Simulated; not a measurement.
# MoS2 (√19×√19) on GaSe (√13×√13), twisted by 170.5° (MoS2 trigonal-prismatic (1H); layers strained to one cell)

Computed with PBE+D3(BJ) (plane waves to 420 eV, PAW). Spin–orbit coupling is left out; the runs are not spin-polarised; PBE gaps are too small against experiment. Its k-point mesh 3×3×1, Fermi–Dirac width 0.01 eV. A dipole correction is on.

```
Quantity                                                                                                          Value
---------------------------------------------------------------------------------------------------  ------------------
height from the topmost Se to the lowest S                                                                       3.23 Å
step of the vacuum level across the stack (top less bottom)                                                    +0.05 eV
in-plane strain of MoS2 against the same sheet relaxed alone                                                     -1.1 %
interaction energy of the frozen layers                                                                    -21.1 meV/Å²
interaction energy without the D3 term at this geometry                                                     +4.7 meV/Å²
PBE gap over the mesh and listed points off it                                                                  1.60 eV
valence and conduction edges under the vacuum level of the lower face                                  5.54 and 3.94 eV
valence and conduction offsets, upper less lower, from the shift of the potential inside the sheets  +0.01 and -0.14 eV
pair of offsets from the separate layers' vacuum levels                                              -0.06 and -0.22 eV
```

```xyz
109
Lattice="13.5962 0.0000 0.0000 -6.7981 11.7747 0.0000 0.0000 0.0000 29.1200" Properties=species:S:1:pos:R:3 pbc="T T T"
Se     2.0946     0.6101     8.9476
Se     1.0413     4.2349     8.9444
Se     0.0000     7.8498     8.9425
Se    -1.0440    11.4734     8.9414
Se     4.7062     3.3267     8.9380
Se     3.6601     6.9421     8.9414
Se     2.6099    10.5590     8.9444
Se     8.3621     2.4124     8.9380
Se     7.3260     6.0356     8.9380
Se     6.2792     9.6556     8.9476
Se    12.0205     1.5089     8.9476
Se    -2.6161     5.1339     8.9414
Se    -3.6512     8.7554     8.9444
Ga     0.5185     2.1203    10.1195
Ga    -0.5296     5.7418    10.1284
Ga    -1.5607     9.3624    10.1284
Ga     4.1919     1.2145    10.1217
Ga     3.1361     4.8306    10.1245
Ga     2.0903     8.4451    10.1284
Ga     7.8448     0.3006    10.1245
Ga     6.7981     3.9249    10.1218
Ga     5.7540     7.5371    10.1217
Ga     4.7027    11.1636    10.1195
Ga    10.4484     3.0230    10.1217
Ga     9.4135     6.6435    10.1245
Ga    -5.2211    10.2655    10.1195
Ga     0.5159     2.1258    12.5618
Ga    -0.5335     5.7451    12.5750
Ga    -1.5560     9.3642    12.5750
Ga     4.1977     1.2210    12.5665
Ga     3.1371     4.8321    12.5706
Ga     2.0895     8.4401    12.5750
Ga     7.8430     0.3007    12.5706
Ga     6.7981     3.9249    12.5685
Ga     5.7567     7.5289    12.5665
Ga     4.6992    11.1586    12.5618
Ga    10.4399     3.0248    12.5665
Ga     9.4143     6.6419    12.5706
Ga    -5.2151    10.2650    12.5618
Se     2.0972     0.6176    13.7237
Se     1.0371     4.2378    13.7457
Se     0.0000     7.8498    13.7657
Se    -1.0413    11.4803    13.7555
Se     4.7091     3.3318    13.7555
Se     3.6648     6.9363    13.7555
Se     2.6095    10.5540    13.7457
Se     8.3563     2.4123    13.7555
Se     7.3290     6.0306    13.7555
Se     6.2844     9.6496    13.7237
Se    12.0127     1.5074    13.7237
Se    -2.6235     5.1327    13.7555
Se    -3.6466     8.7576    13.7457
S     -4.6732     8.8953    17.0489
S      1.7708     0.1971    17.0806
S     12.5401     1.4350    17.0806
S     -1.4160     4.5260    17.0283
S     -1.7972     7.6417    17.0084
S     -2.1705    10.7379    17.0283
S      1.4311     3.2799    17.0489
S      1.0788     6.3974    17.0084
S      0.7184     9.5103    17.0084
S      7.1588     0.8241    17.0096
S      4.2765     2.0492    17.0258
S      3.9324     5.1629    17.0096
S      3.5865     8.2854    17.0283
S      3.2420    11.3741    17.0489
S      6.7981     3.9249    16.9982
S      6.4345     7.0466    17.0258
S      6.0834    10.1426    17.0806
S      9.6834     2.6790    17.0258
S      9.3032     5.7877    17.0096
Mo    -3.5818     7.4369    18.5971
Mo    -3.9382    10.5305    18.6353
Mo     0.0000     0.0000    18.6714
Mo    -0.3524     3.0988    18.6353
Mo    -0.7140     6.1975    18.5876
Mo    -1.0739     9.2942    18.5876
Mo     2.5075     1.8525    18.6346
Mo     2.1484     4.9543    18.5971
Mo     1.7879     8.0576    18.5876
Mo     1.4333    11.1581    18.5971
Mo     5.3691     0.6153    18.5961
Mo     5.0096     3.7143    18.5844
Mo     4.6464     6.8172    18.5961
Mo     4.2907     9.9200    18.6353
Mo     7.8748     2.4813    18.5844
Mo     7.5100     5.5791    18.5844
Mo     7.1487     8.6769    18.6346
Mo    10.7381     1.2453    18.6346
Mo    10.3788     4.3422    18.5961
S     -4.6465     8.8664    20.2034
S      1.8055     0.2046    20.2317
S     12.5163     1.4613    20.2317
S     -1.4362     4.5632    20.1851
S     -1.7859     7.6425    20.1674
S     -2.1281    10.7369    20.1851
S      1.4429     3.3175    20.2034
S      1.0724     6.4068    20.1674
S      0.7134     9.5000    20.1674
S      7.1593     0.8327    20.1694
S      4.3149     2.0679    20.1836
S      3.9396     5.1581    20.1694
S      3.5644     8.2493    20.1851
S      3.2036    11.3655    20.2034
S      6.7981     3.9249    20.1600
S      6.4315     7.0039    20.1836
S      6.0725    10.1088    20.2317
S      9.6479     2.7029    20.1836
S      9.2954     5.7838    20.1694
```
